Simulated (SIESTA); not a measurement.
# Short convergence ladders for a (001) slab of ZrC (cut from a parent of space group no. 225; 8 atoms in the cell)

```
ZrC
1.0
    3.33337     0.00000     0.00000
   -3.33337     3.33337     0.00000
    0.00000     0.00000    21.07120
C Zr
4 4
Direct
  0.00000   0.50000   0.44407
  0.00000   0.00000   0.33221
  0.00000   0.50000   0.66779
  0.00000   0.00000   0.55593
  0.00000   0.00000   0.44407
  0.00000   0.50000   0.33221
  0.00000   0.00000   0.66779
  0.00000   0.50000   0.55593
```

Base method: GGA PBE, numerical atomic orbitals DZP, PseudoDojo PBE standard norm-conserving potentials (rewritten from UPF to PSML) in SIESTA 5.4.2.

Base settings: XC.functional = GGA; XC.authors = PBE; potentials = PseudoDojo PBE standard; PAO.BasisSize = DZP; PAO.EnergyShift = 0.01 Ry; MeshCutoff = 400 Ry; kgrid.MonkhorstPack = 6 6 1; OccupationFunction = FD; ElectronicTemperature = 0.1 eV; MaxSCFIterations = 150.

Core times come from one kind of shared machine, to one figure; runs under 30 s give none. Load from other jobs shifts them by more than a factor of two: the 9 9 1 k-point mesh took less time than 6 6 1, though it has more k-points. They therefore don't show how cost grows along a ladder.

**The vacuum**

The mesh stays at the base's, so the ladder's end is converged at best in this setting alone.

Only quantities that move along the ladder and can be compared are tabulated; forces are left out, as grid noise moves with the cell.

```tsv
vacuum between outermost atoms (Å)	free energy less the last step's (meV/atom)	core time / last (rough)
3.0	-178.24	0.6
5.0	-8.95	0.4
7.0	0.04	0.7
14.0	-0.04	1
30.0	0.00	1
```

Smallest vacuum between outermost atoms (Å) that holds the free energy within 5 meV/atom of the last step, with all finer ones: 7.0; the step before is off by 9.0 meV/atom.

**The k-point mesh**

Only quantities that move along the ladder and can be compared are tabulated.

```csv
kgrid.MonkhorstPack,free energy less the last step's (meV/atom),largest difference of a force vector from the last step's (eV/Å),core time / last (rough)
3 3 1,21.74,0.332,0.2
5 5 1,-2.10,0.016,0.5
6 6 1,-0.11,0.024,0.5
9 9 1,0.40,0.016,0.2
30 30 1,0.00,0.000,1
```

Coarsest kgrid.MonkhorstPack that holds the forces within 0.02 eV/Å: not settled: the last two steps still differ by 0.016 eV/Å, over half the tolerance, so the ladder does not show it.

Coarsest kgrid.MonkhorstPack that holds the free energy within 5 meV/atom of the last step, with all finer ones: 5 5 1; the step before is off by 22 meV/atom.

**The cutoff of the real-space grid**

The mesh stays at the base's, so the ladder's end is converged at best in this setting alone.

Only quantities that move along the ladder and can be compared are tabulated.

| MeshCutoff | largest difference of a force vector from the last step's (eV/Å) | core time / last (rough) |
|---|---|---|
| 200 Ry (225 Ry used) | 0.015 | 0.2 |
| 240 Ry (271 Ry used) | 0.003 | 0.4 |
| 280 Ry (318 Ry used) | 0.003 | 0.5 |
| 400 Ry (403 Ry used) | 0.003 | 0.6 |
| 600 Ry (609 Ry used) | 0.000 | 1 |

Coarsest MeshCutoff that holds the forces within 0.01 eV/Å of the last step, with all finer ones: 240 Ry (271 Ry used); the step before is off by 0.015 eV/Å.

On the base run: the starting cell has typed, rounded lattice constants, without a prior relaxation at this level. The slab is cut from that crystal, and its faces are unrelaxed. Its lattice was rescaled by up to half a per cent. Spin polarisation is off, though cut faces can carry moments; the slab shows no gap. Values carry the incompleteness of an atom-centred basis. In the base run, forces exceed 1 eV/Å.

Left out of this page: 1 run of the series outside the window shown, repeating another row's setting, or not comparable.
